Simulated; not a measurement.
Coverage and cell size: Cl on the 1x1 (0001) surface of hexagonal WC (cut with top plane W), one adsorbate a cell, in each cell the lowest of the starts that converged. Energies against ½ Cl2(g), without dispersion, zero-point or thermal terms; small cells hold the layer to their symmetry. A negative adsorption energy means that the adsorbate is more stable on the surface than in its reference.

Level of theory: PBE (plane waves to 420 eV, PAW).

```tsv
area an adsorbate, end state	atoms	E_ads (eV)	height (Å)	Δ work function (eV)	rough cost
7 Å², bonded to 3 W	8	[?]	1.90	-0.76	very roughly 30 core-seconds
15 Å², bonded to 3 W	15	[?]	1.81	-1.41	very roughly 18 core-minutes
30 Å², bonded to 3 W	29	-2.83	1.79	-0.88	around 30 core-minutes (rough)
```

**Question.** Some entries are withheld; supply them.

**Answer.** 
- 7 Å², bonded to 3 W, E_ads (eV): -1.58
- 15 Å², bonded to 3 W, E_ads (eV): -2.38
